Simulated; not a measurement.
## Mg3Sb2, carrier doping

Take Mg$_{3}$Sb$_{2}$ (space group P-3m1, No. 164) as the base.

Space group P-3m1 (No. 164); a = 4.551 Å, b = 4.551 Å, c = 7.181 Å, α = 90.00°, β = 90.00°, γ = 120.00°

| atom | site | symmetry | x | y | z |
|---|---|---|---|---|---|
| Sb | 2d | 3m. | 0.3333 | 0.6667 | 0.2242 |
| Mg | 1a | -3m. | 0.0000 | 0.0000 | 0.0000 |
| Mg | 2d | 3m. | 0.6667 | 0.3333 | 0.3674 |

Carriers are added at fixed cell with a uniform background; the Fermi–Dirac width is that of 300 K.

Method: PBEsol (PAW; 420 eV plane waves; no spin-orbit coupling).

Notes on the quantities. Fermi level from band edge: Fermi level relative to the doped band's edge (positive inside the band; to 0.05 eV).

```csv
variant,gap between the host's bands,largest internal atomic displacement,Fermi level from band edge
undoped,0.15 eV,–,–
electrons 3.0×10^21 cm⁻³,0.18 eV,–,+0.50 eV
electrons 7.0×10^21 cm⁻³,0.17 eV,0.023 Å,+0.95 eV
electrons 1.0×10^22 cm⁻³,0.16 eV,0.039 Å,+1.15 eV
holes 3.0×10^21 cm⁻³,0.21 eV,0.020 Å,+0.70 eV
holes 7.0×10^21 cm⁻³,0.28 eV,0.056 Å,+0.85 eV
holes 1.0×10^22 cm⁻³,0.34 eV,0.095 Å,+0.95 eV
```

Charged cell with a jellium background: band edges are those of the host's band count, energies are not comparable with the neutral cell, and many-body gap narrowing is missing. Spin-orbit coupling, missing from the scalar runs, can matter with Sb. Whether these cells are dynamically stable was not tested. A zero or small gap of Mg3Sb2 can be the functional's error rather than a property of the material.
